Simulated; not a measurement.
Functionals compared on H on the unreconstructed (0001) surface of Ti2AlC (top plane Al), one in a 2x2 cell, started at the site 'hollow Al-Al-Al over C at depth 3.4 Å', in the program (plane waves, PAW). The structure was relaxed with PBE; the other rows are single points on it, each with its references at the same level. Adsorption energies are against the clean slab and half an H2 molecule; positive means less stable than these. Cutoff 420 eV (500 eV for r2SCAN).

Slab: 37 atoms, 13.7 Å thick at the start under the adsorbate; k 5x5x1, smearing 0.1 eV, dipole-corrected; 16 atoms held, the rest relaxed; held to the start's symmetry, so lower structures may exist; no spin, no spin-orbit, no U, no dispersion correction.

```json
[
 {"functional": "PBE", "adsorption energy (eV)": "0.31", "work function of the top face (eV)": "4.17", "change of the work function (eV)": "-0.01", "rough cost of the single point": "–"},
 {"functional": "RPBE", "adsorption energy (eV)": "[?]", "work function of the top face (eV)": "[?]", "change of the work function (eV)": "[?]", "rough cost of the single point": "around 60 core-seconds (rough)"},
 {"functional": "r2SCAN", "adsorption energy (eV)": "0.32", "work function of the top face (eV)": "4.20", "change of the work function (eV)": "0.00", "rough cost of the single point": "roughly 2.0 core-minutes"}
]
```

### Question
What belongs in the gaps?

### Answer

- RPBE, adsorption energy (eV): 0.41
- RPBE, work function of the top face (eV): 4.09
- RPBE, change of the work function (eV): -0.01

The program is a code for electronic structure.
